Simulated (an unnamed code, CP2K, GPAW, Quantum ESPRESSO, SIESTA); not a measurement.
One structure in several programs: Ba (Im-3m, 1 atom in the cell)

Self-consistent single point.

```xyz
1
Lattice="-2.5599 2.5599 2.5599 2.5599 -2.5599 2.5599 2.5599 2.5599 -2.5599" Properties=species:S:1:pos:R:3 pbc="T T T"
Ba     0.0000     0.0000     0.0000
```

Shared settings, as the unnamed code writes them: kpoints.mp_grid.grid = 12 12 12; scf.occupations.method = fermi_dirac; scf.occupations.width = 0.05 eV. Potentials and cutoffs stand in the table.

| code | model | pressure (GPa) | cutoff |
|---|---|---|---|
| GPAW | PBEsol, GPAW PAW datasets PBEsol (made by gpaw-setup) | -1.04 | 550 eV |
| unnamed code | PBEsol, default PAW files made with PBE | -1.07 | 420 eV |
| SIESTA | GGA PBEsol, numerical atomic orbitals DZP, PseudoDojo PBEsol standard norm-conserving potentials (rewritten from UPF to PSML) | 3.40 | grid 300 Ry |
| CP2K | PBEsol, GPW, TZVP-MOLOPT-SR-GTH basis, GTH-PBE potentials (GTH_POTENTIALS) | -0.94 | grid 500 Ry |
| Quantum ESPRESSO | PBEsol, PSlibrary ultrasoft (PBE) pseudopotentials | -1.06 | 45 Ry |

The spread over the programs that give each value: pressure within 4.47 GPa.

SIESTA and CP2K use small atom-centred bases, whose incompleteness enters pressures, forces and empty levels differently from a plane-wave cutoff. The unnamed code's pressure is given at a fixed set of plane waves, as the other plane-wave codes print theirs. In the pressure, SIESTA (by 4.46) lies more than 1 GPa from the median of the plane-wave programs.

The starting cell has typed, rounded lattice constants, without a prior relaxation at this level. Its lattice was rescaled by a random factor within 2.5 % of one.

Left out of this page: ABINIT (with a known weakness of the program); Elk and FLEUR (not drawn, or without a comparable value).

Keys are those of the unnamed code.
